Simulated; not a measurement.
**NaCl: energy against strain**

NaCl (rock salt, Fm-3m, 23.095 Å³/atom at rest) under an equal strain ε in the (001) plane with the normal axis free, as in a coherent film. PBE in a plane-wave DFT program (PAW, default set), 420 eV, 10×10×10 Γ-centred mesh, Fermi-Dirac smearing 0.05 eV; ions are relaxed within the symmetry of each cell.

Here s stands for strain and y for E less E0.

```csv
strain (%),E less E0 (meV/atom)
-1.50,1.86
-1.00,0.81
-0.50,0.20
0.00,0.00
0.50,0.18
1.00,0.72
1.50,1.60
3.00,?
```

Task: Using a parabola, estimate the missing y at s = 3.00 from the other rows, showing the fit.

Result: Least squares gives y = -0.002 - 0.0700·s + 0.7695·s². Residuals (row less fit): 0.026, -0.027, -0.025, 0.002, 0.025, 0.022, -0.024; standard error 0.031 (degrees of freedom: 4). Twice the quadratic coefficient over the volume, 2 × 0.7695 meV × 10⁴ × 0.1602 / 23.095 Å³, is twice the biaxial elastic modulus of this plane = 107 ± 1.9 GPa. At the withheld row, y = -0.002 - 0.0700 × 3.0 + 0.7695 × 3.0² = 6.714 meV/atom. The calculation gives 6.01 meV/atom, 0.704 meV/atom below the prediction (11.7 % of the range of y in the table). The row lies outside the fitted rows, so this is an extrapolation. From the scatter of the fitted rows alone, a prediction at this place has a standard error of 0.117 meV/atom, so the miss is 6.0 times that.

One order more, fitted to all 13 runs of the series, follows each within 0.01, so the miss is the next term of a smooth law. Rows are the converged runs of the series near zero and its far end; series whose fitted rows scatter by over a few per cent of the range, as at a crossing or softening among them, aren't shown in this form. Most that stay on the fit to the last digits aren't either.
